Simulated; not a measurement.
**Fermi-surface data of Ni3Ga (Pm-3m)**

Input:

```yaml
crystal:
  lattice:
    - [3.52942, 0.00000, 0.00000]
    - [0.00000, 3.52942, 0.00000]
    - [0.00000, 0.00000, 3.52942]
  atoms:
    - { symbol: Ga, position: [0.00000, 0.00000, 0.00000] }
    - { symbol: Ni, position: [0.50000, 0.00000, 0.50000] }
    - { symbol: Ni, position: [0.00000, 0.50000, 0.50000] }
    - { symbol: Ni, position: [0.50000, 0.50000, 0.00000] }
```

Method: PBEsol, rigid bands (plane waves, PAW, scalar-relativistic). Cell: cell and atoms relaxed with PBEsol. The run started spin-polarised (starting moments not shown) and ended ferromagnetic, with 0.73 μB per cell.

```json
{
 "density of states at the Fermi level": "3.38 states/(eV·cell), both spins",
 "bare Sommerfeld coefficient": "1.99 mJ/(mol of atoms·K²)",
 "drude_plasma_energy": "4.3 eV",
 "root-mean-square Fermi velocity": "3.0e5 m/s",
 "resistivity times τ": "26 ×10⁻²² Ω·m·s",
 "spin_polarisation_of_the_density_of_states": "-0.59",
 "spin polarisation of the conductivity (equal τ)": "-0.11"
}
```

A metal at this level (no band gap); rigid bands, thermally averaged at 300 K, both spins. The ferromagnetic order is that of the calculation: real Ni3Ga is a paramagnet close to ferromagnetism, and semilocal functionals such as PBEsol wrongly give it a moment, because they miss spin fluctuations. The spin polarisations therefore don't describe the real material. Spin-orbit coupling is left out. τ is one relaxation time for all states.

Structure: Ni3Ga (Pm-3m), the known ordered phase of the Cu3Au type, with a computed cell.
